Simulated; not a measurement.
The reference is IrO$_{2}$ in the rutile structure (space group P4_2/mnm, No. 136; a = 4.488 Å, c = 3.161 Å). Axes: x, y, z lie along a, b, c of the conventional cell.

All numbers come from r2SCAN (plane waves to 500 eV, PAW, no spin-orbit coupling).

Strains are applied to the cell and any free atomic positions relax; under biaxial strain the out-of-plane vector relaxes too.

One change was made to it. Results:

The volume per atom goes up by 0.23 Å³ (10.61 Å³ → 10.84 Å³); the band gap stays zero; the pressure (mean of the normal stresses, compression positive) goes from zero to -4.8 GPa.

Q: Which of these changes matches the shifts?
A) biaxial strain +0.27 %, plane normal [001], relaxed out of plane
B) strain tensor (xx, yy, zz, yz, xz, xy) = (−0.25, +0.69, +0.63, −0.38, −1.22, +0.92) %
C) biaxial strain +1.60 %, plane normal [001], relaxed out of plane
D) isotropic strain −0.58 %

A: C, biaxial strain +1.60 %, plane normal [001], relaxed out of plane. For comparison, the pressure in the other runs: strain tensor (xx, yy, zz, yz, xz, xy) = (−0.25, +0.69, +0.63, −0.38, −1.22, +0.92) % gives -3.3 GPa; biaxial strain +0.27 %, plane normal [001], relaxed out of plane gives -0.9 GPa; isotropic strain −0.58 % gives 5.6 GPa.

Without a gap, meshes like the base's 11×11×15 leave anisotropic stresses uncertain by several tenths of a GPa, and small strain energies with them. Stability against distortions was not tested. No Hubbard U is applied, and correlation can decide whether such a compound is a metal. The final runs are not spin-polarised.

The program is a code for electronic structure.
